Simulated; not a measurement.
Wurtzite ZnTe (metastable phase) was calculated with PBE+SOC (plane waves, PAW).

Settings: plane-wave cutoff 520 eV, 12×12×6 k mesh (along the axes of the cell as run), Fermi–Dirac smearing 0.01 eV, PAW data made under PBE.

Shape and atoms are relaxed at each volume.

The direct gap at Γ against volume; x = 100 ln(V/29.566 Å³). One gap is withheld.

```csv
V (Å³/atom),x,gap (eV)
28.383,-4.08,0.999
28.974,-2.02,0.905
29.566,0.00,0.815
30.157,1.98,0.725
30.748,3.92,?
```

Task: Fit a straight line to the rows shown, give the volume deformation potential and predict the withheld gap.

Result: Means of the 4 rows: x̄ = -1.030, ȳ = 0.8610 eV. Σ(x − x̄)(y − ȳ) = -0.9212 and Σ(x − x̄)² = 20.404, so the slope is -0.0451 eV per unit of x, and dE_g/d ln V = -4.5 eV. At x = 3.92: 0.8610 + (-0.0451) × (3.92 − (-1.030)) = 0.638 eV. The run gives 0.643 eV, 0.005 eV above the line.
